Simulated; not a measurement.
Levels about the gap of amorphous Ti10Al12O38 (60 atoms in a cell of 732 Å³, 3.20 g/cm³; zone centre alone, so wide bands show as single levels with stretches between that a denser mesh fills), at the geometry that PBE relaxed, where it gives -2.1 GPa on a denser mesh. The participation number counts the atoms over which a state spreads; weights are charges in smoothed Voronoi cells. The levels come from a single point, so bond lengths are those of that geometry. Method of the levels: PBE, scalar-relativistic without spin-orbit coupling. Sampling: the zone centre alone; Fermi-Dirac width 0.02 eV; no spin polarisation. At PBE the lowest empty level is localised, with a participation number of 2.1, while the highest filled level spreads over more atoms (9.3).

A CHGNet melt-quench gave the starting glass, which DFT then relaxed. O atoms were pushed apart under 1.9 Å during the dynamics, to hinder bonds among them. The hot cell started wider than the set density and was brought back towards it in steps. It is the lowest in DFT energy of 2 quenches. It is a model cell: composition and starting density were chosen by hand, and all elements were melted together. No dispersion term was used. Its density started from a set value of 3.20 and ended at 3.20 g/cm³. Cooling (nominally 280 K/ps over its main leg) ran many orders faster than in experiment, which tends to leave more defects and strain. A cell of this size samples the disorder only roughly. The volume was held where the preparation left it, at a PBE pressure of -2.1 GPa (tension). Stress components on the final sampling reach 4.1 GPa.

```json
[
 {"E - E(highest filled), eV": "-0.43", "filling": "filled", "participation number": "18.5", "largest on": "O, 2 neighbours", "weight O": "0.93", "weight Ti": "0.04", "weight Al": "0.03"},
 {"E - E(highest filled), eV": "-0.31", "filling": "filled", "participation number": "11.1", "largest on": "O, 3 neighbours", "weight O": "0.93", "weight Ti": "0.04", "weight Al": "0.03"},
 {"E - E(highest filled), eV": "-0.27", "filling": "filled", "participation number": "14.1", "largest on": "O, 3 neighbours", "weight O": "0.94", "weight Ti": "0.04", "weight Al": "0.03"},
 {"E - E(highest filled), eV": "-0.14", "filling": "filled", "participation number": "13.3", "largest on": "O, 3 neighbours", "weight O": "0.94", "weight Ti": "0.03", "weight Al": "0.03"},
 {"E - E(highest filled), eV": "-0.10", "filling": "filled", "participation number": "14.6", "largest on": "O, 2 neighbours", "weight O": "0.95", "weight Ti": "0.04", "weight Al": "0.02"},
 {"E - E(highest filled), eV": "-0.04", "filling": "filled", "participation number": "6.6", "largest on": "O, 3 neighbours", "weight O": "0.94", "weight Ti": "0.04", "weight Al": "0.02"},
 {"E - E(highest filled), eV": "0.00", "filling": "filled", "participation number": "9.3", "largest on": "O, 2 neighbours", "weight O": "0.94", "weight Ti": "0.04", "weight Al": "0.02"},
 {"E - E(highest filled), eV": "2.59", "filling": "empty", "participation number": "2.1", "largest on": "Ti, 6 neighbours", "weight O": "0.18", "weight Ti": "0.80", "weight Al": "0.01"},
 {"E - E(highest filled), eV": "2.72", "filling": "empty", "participation number": "4.5", "largest on": "Ti, 6 neighbours", "weight O": "0.19", "weight Ti": "0.79", "weight Al": "0.02"},
 {"E - E(highest filled), eV": "2.86", "filling": "empty", "participation number": "6.3", "largest on": "Ti, 5 neighbours", "weight O": "0.20", "weight Ti": "0.78", "weight Al": "0.02"},
 {"E - E(highest filled), eV": "2.95", "filling": "empty", "participation number": "5.9", "largest on": "Ti, 5 neighbours", "weight O": "0.20", "weight Ti": "0.78", "weight Al": "0.02"},
 {"E - E(highest filled), eV": "2.99", "filling": "empty", "participation number": "5.4", "largest on": "Ti, 5 neighbours", "weight O": "0.19", "weight Ti": "0.80", "weight Al": "0.02"},
 {"E - E(highest filled), eV": "3.04", "filling": "empty", "participation number": "5.1", "largest on": "Ti, 5 neighbours", "weight O": "0.23", "weight Ti": "0.76", "weight Al": "0.01"},
 {"E - E(highest filled), eV": "3.12", "filling": "empty", "participation number": "3.4", "largest on": "Ti, 4 neighbours", "weight O": "0.21", "weight Ti": "0.76", "weight Al": "0.02"}
]
```

Most localised among these is the empty level at +2.59 eV, on a Ti atom, which has 6 neighbours (O 1.85 Å, O 1.95 Å, O 1.99 Å, O 2.06 Å, O 2.08 Å, O 2.25 Å).
